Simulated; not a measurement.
Consider YCo₅ (space group P6/mmm, No. 191; ferromagnetic).

```yaml
crystal:
  lattice:
    - [4.83859, 0.00000, 0.00000]
    - [-2.41930, 4.19034, 0.00000]
    - [0.00000, 0.00000, 3.89533]
  atoms:
    - { symbol: Y, position: [0.00000, 0.00000, 0.00000] }
    - { symbol: Co, position: [0.33333, 0.66667, 0.00000] }
    - { symbol: Co, position: [0.66667, 0.33333, 0.00000] }
    - { symbol: Co, position: [0.50000, 0.00000, 0.50000] }
    - { symbol: Co, position: [0.50000, 0.50000, 0.50000] }
    - { symbol: Co, position: [0.00000, 0.50000, 0.50000] }
```

The other end (x = 1) is YRh$_{5}$ (space group P6/mmm, No. 191; a model cell): 16.34 Å³/atom, gap zero.

The values are results of PBEsol, without spin-orbit coupling, not measurements.

Base values:

| Property | Value |
|---|---|
| Largest site moment | 1.52 μB |

Perturbation: Rh replaces 20.0 % of the Co, ordered in a cell of 6 atoms (starting symmetry P-6m2) and fully relaxed.

Starting cell:

```
CELL_PARAMETERS angstrom
      0.00000     0.00000    -3.95709
     -2.45765    -4.25678     0.00000
     -2.45765     4.25678     0.00000
ATOMIC_POSITIONS crystal
  Y  0.00000 0.00000 0.00000
  Rh 0.00000 0.66667 0.33333
  Co 0.00000 0.33333 0.66667
  Co 0.50000 0.50000 0.50000
  Co 0.50000 0.50000 0.00000
  Co 0.50000 0.00000 0.50000
```

Estimate the effect on the mixing energy and largest site moment.

The mixing energy is +0.01 eV/atom (to 0.01 eV only: unlike meshes or grids); the largest site moment grows by 0.09 μB (1.52 μB → 1.61 μB).

Other magnetic orders, which the real material may have, were not ruled out. Each cell is one ordered arrangement of few atoms, which overstates ordering effects compared with a random alloy. Stability against distortions was not tested. Spin-polarised in the final run: YCo4Rh and base; the other runs are not.
